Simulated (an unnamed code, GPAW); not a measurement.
An unnamed-code input for a self-consistent single point of NbRe (Cmmm, 2 atoms in the cell) (DFT, PBEsol, plane waves, PAW files made with PBE):

Unnamed-code input:
```yaml
crystal:
  lattice:
    - [1.584751, -2.249467, 0.000000]
    - [1.584751, 2.249467, 0.000000]
    - [0.000000, 0.000000, 4.505826]
  atoms:
    - { symbol: Nb, position: [0.000000, 0.000000, 0.000000] }
    - { symbol: Re, position: [0.500000, 0.500000, 0.500000] }
kpoints:
  mp_grid: { grid: [13, 13, 8] }
hamiltonian:
  xc: pbesol
  pseudopotentials: { paw: { folder: ./paw }, kind: paw }
scf:
  occupations: { method: gaussian, width: 0.272 }
output:
  forces: true
  eigenvalues: true
  stress: true
```

Write the same calculation as an input for GPAW.

This is the input that was run; spellings and numerical settings could be chosen otherwise.

```python
from ase import Atoms
from ase.units import GPa
from gpaw import GPAW

atoms = Atoms(['Nb', 'Re'],
              cell=[[1.584751, -2.249467, 0.000000],
                    [1.584751, 2.249467, 0.000000],
                    [0.000000, 0.000000, 4.505826]],
              scaled_positions=[[0.000000, 0.000000, 0.000000],
                                [0.500000, 0.500000, 0.500000]],
              pbc=True)

calc = GPAW(mode={'name': 'pw', 'ecut': 550},
            xc='PBEsol',
            kpts={'size': (13, 13, 8), 'gamma': True},
            occupations={'name': 'methfessel-paxton', 'width': 0.272, 'order': 0},
            nbands=-6,
            symmetry={'symmorphic': False, 'tolerance': 0.0005},
            maxiter=100,
            txt='-')

atoms.calc = calc

energy = atoms.get_potential_energy()
print('Energy (eV):', round(energy, 6))
forces = atoms.get_forces()
print('Forces (eV/Ang):')
print(forces.round(5))
stress = atoms.get_stress()
print('Stress (GPa, Voigt):', (stress / GPa).round(4))
```

Basis settings and potentials, where a program has them, do not carry over. This input uses DFT PBEsol, plane waves, GPAW PAW datasets PBEsol (made by gpaw-setup). Both were run: pressure -3.87 GPa in the unnamed code and -4.79 in GPAW. The unnamed code's pressure is the one without its finite-basis correction.

On GPAW: the starting cell comes from a database of computed structures (which also holds hypothetical and non-ambient phases and stackings), without a prior relaxation at this level. Its lattice was rescaled by a random factor within 2.5 % of one. Spin polarisation is off. With a pressure of about -5 GPa the cell is away from its equilibrium volume at this level.

On the unnamed code: the starting cell comes from a database of computed structures (which also holds hypothetical and non-ambient phases and stackings), without a prior relaxation at this level. Its lattice was rescaled by a random factor within 2.5 % of one. Spin polarisation is off. With a pressure of about -4 GPa the cell is away from its equilibrium volume at this level.
